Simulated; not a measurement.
rock-salt LiF (0 0 1) on silicon (0 0 1) (film strained to the substrate, faces as cut)

A periodic stack without vacuum, rock-salt LiF (0 0 1) on silicon (0 0 1) (film strained to the substrate, faces as cut): substrate slab Si12, film F12Li12, surface cells [[1, 0], [1, 1]] and [[0, -1], [2, 1]], film strained by -4.9 and -4.9 %, faces Si/Si and FLi/FLi as cut (like faces can put a slab off its formula).

The start was prepared with a machine-learned potential, and the result is one local minimum, with the in-plane cell held and forces under 0.04 eV/Å; the film can end far from its bulk form. The cell holds one silicon atom per layer, so the silicon faces can't form the dimers of a real Si (0 0 1) surface, and the offsets are those of this undimerised interface.

Methods: PBE (plane waves to 420 eV, PAW); HSE06 (plane waves to 420 eV, PAW). Geometries and values that name no level are of the first. Spin–orbit coupling is left out; PBE gaps are too small against experiment. Its k-point mesh 6×6×1, Fermi–Dirac width 0.05 eV. HSE06 ran on meshes of its own (6×6×6, 4×4×4); its edges and gaps are taken over the mesh and over extra points off it, mostly where PBE has its edges.

The interface area comes out as 15.0 Å² and the period is 31.94 Å. The gaps between the outermost planes at the two interfaces comes out as 3.39 and 3.17 Å. The valence offset, film less substrate (PBE) is -3.00 eV and the valence offset, film less substrate (HSE06 edges on the PBE line-up) is -4.37 eV. The conduction offset (HSE06 edges on the PBE line-up) is +5.90 eV and the spin-polarised check at this geometry comes out as falls back to no moment.

```
CELL_PARAMETERS angstrom
      3.86703     0.00063    -0.08222
      0.00081     3.86727     0.06853
      0.29136    -0.72351    31.92963
ATOMIC_POSITIONS crystal
  Si 0.79674 0.04104 0.09249
  Si 0.29286 0.82969 0.05751
  Si 0.30843 0.53803 0.17924
  Si 0.80384 0.53617 0.13631
  Si 0.81765 0.03970 0.26490
  Si 0.31318 0.03995 0.22214
  Si 0.32691 0.54443 0.35037
  Si 0.82256 0.54121 0.30762
  Si 0.83537 0.04650 0.43619
  Si 0.33121 0.04563 0.39325
  Si 0.34255 0.34532 0.51484
  Si 0.83945 0.55566 0.48010
  F  0.76178 0.55341 0.68868
  F  0.26180 0.05368 0.68872
  F  0.25504 0.55214 0.62100
  F  0.75563 0.05179 0.62196
  F  0.77753 0.55680 0.82246
  F  0.27758 0.05693 0.82285
  F  0.26946 0.55512 0.75603
  F  0.76930 0.05518 0.75522
  F  0.79364 0.56180 0.95584
  F  0.29414 0.06283 0.95826
  F  0.28608 0.55913 0.88986
  F  0.78593 0.05920 0.88947
  Li 0.26159 0.55367 0.68778
  Li 0.76184 0.05341 0.68896
  Li 0.75524 0.55175 0.62377
  Li 0.25544 0.05213 0.62253
  Li 0.27741 0.55686 0.82169
  Li 0.77766 0.05678 0.82343
  Li 0.76939 0.55512 0.75578
  Li 0.26930 0.05510 0.75543
  Li 0.29385 0.56225 0.95614
  Li 0.79376 0.06173 0.95469
  Li 0.78618 0.55908 0.89069
  Li 0.28590 0.05914 0.88889
```
